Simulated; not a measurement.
Start of a relaxation of tetragonal WSi2 (0 0 1) on 3C silicon carbide (0 0 1) (film strained to the substrate, started from cuts of the bulks and a machine-learned relaxation; slabs C5Si6 and W3Si8, which can lie off the formulas), prepared with a machine-learned potential:

```yaml
crystal:
  lattice:
    - [3.09713, 0.00000, 0.00552]
    - [0.00000, 3.09713, 0.10784]
    - [-0.20911, 1.74575, 28.66483]
  atoms:
    - { symbol: C, position: [0.94617, 0.57943, 0.07516] }
    - { symbol: C, position: [0.95511, 0.42393, 0.22875] }
    - { symbol: C, position: [0.45165, 0.00093, 0.15178] }
    - { symbol: C, position: [0.95945, 0.29078, 0.38225] }
    - { symbol: C, position: [0.45870, 0.85525, 0.30568] }
    - { symbol: Si, position: [0.94961, 0.04361, 0.11431] }
    - { symbol: Si, position: [0.44017, 0.62217, 0.03764] }
    - { symbol: Si, position: [0.95712, 0.88940, 0.26702] }
    - { symbol: Si, position: [0.45323, 0.46481, 0.19042] }
    - { symbol: Si, position: [0.95079, 0.75963, 0.41968] }
    - { symbol: Si, position: [0.45844, 0.32257, 0.34307] }
    - { symbol: W, position: [0.86232, 0.00617, 0.72833] }
    - { symbol: Si, position: [0.44571, 0.71493, 0.48302] }
    - { symbol: Si, position: [0.85410, 0.17137, 0.53344] }
    - { symbol: W, position: [0.35840, 0.62767, 0.58367] }
    - { symbol: Si, position: [0.85737, 0.08384, 0.63285] }
    - { symbol: Si, position: [0.35952, 0.54818, 0.67896] }
    - { symbol: Si, position: [0.36562, 0.46366, 0.77776] }
    - { symbol: Si, position: [0.87286, 0.92606, 0.82374] }
    - { symbol: W, position: [0.37981, 0.38080, 0.87295] }
    - { symbol: Si, position: [0.88846, 0.83611, 0.92344] }
    - { symbol: Si, position: [0.40277, 0.18990, 0.97449] }
```

Computed with PBE (plane waves to 420 eV, PAW). Scalar-relativistic, without spin–orbit coupling; the runs are not spin-polarised. Its k-point mesh 10×10×1, Fermi–Dirac width 0.05 eV.

Held fixed: cell quantities a, b, gamma; free forces relaxed under 0.04 eV/Å.

### Question
What does it relax into, and how much energy is released?

### Answer
The energy falls by 0.566 eV, and the end has space group C2.

```yaml
crystal:
  lattice:
    - [3.09710, -0.00033, 0.01410]
    - [-0.00006, 3.09639, 0.12724]
    - [-0.12847, 1.95120, 27.90913]
  atoms:
    - { symbol: C, position: [0.91541, 0.62017, 0.07113] }
    - { symbol: C, position: [0.91588, 0.46276, 0.22858] }
    - { symbol: C, position: [0.41570, 0.04139, 0.14983] }
    - { symbol: C, position: [0.91583, 0.30587, 0.38602] }
    - { symbol: C, position: [0.41593, 0.88425, 0.30732] }
    - { symbol: Si, position: [0.91561, 0.08069, 0.11058] }
    - { symbol: Si, position: [0.41533, 0.65959, 0.03216] }
    - { symbol: Si, position: [0.91594, 0.92359, 0.26781] }
    - { symbol: Si, position: [0.41583, 0.50193, 0.18932] }
    - { symbol: Si, position: [0.91536, 0.76704, 0.42496] }
    - { symbol: Si, position: [0.41588, 0.34512, 0.34655] }
    - { symbol: W, position: [0.91387, 0.96463, 0.72856] }
    - { symbol: Si, position: [0.41481, 0.70401, 0.48888] }
    - { symbol: Si, position: [0.91404, 0.15793, 0.53485] }
    - { symbol: W, position: [0.41387, 0.60810, 0.58472] }
    - { symbol: Si, position: [0.91377, 0.06058, 0.63240] }
    - { symbol: Si, position: [0.41380, 0.51273, 0.68042] }
    - { symbol: Si, position: [0.41388, 0.41657, 0.77670] }
    - { symbol: Si, position: [0.91404, 0.86858, 0.82472] }
    - { symbol: W, position: [0.41418, 0.32083, 0.87240] }
    - { symbol: Si, position: [0.91422, 0.77084, 0.92227] }
    - { symbol: Si, position: [0.41418, 0.22403, 0.96827] }
```
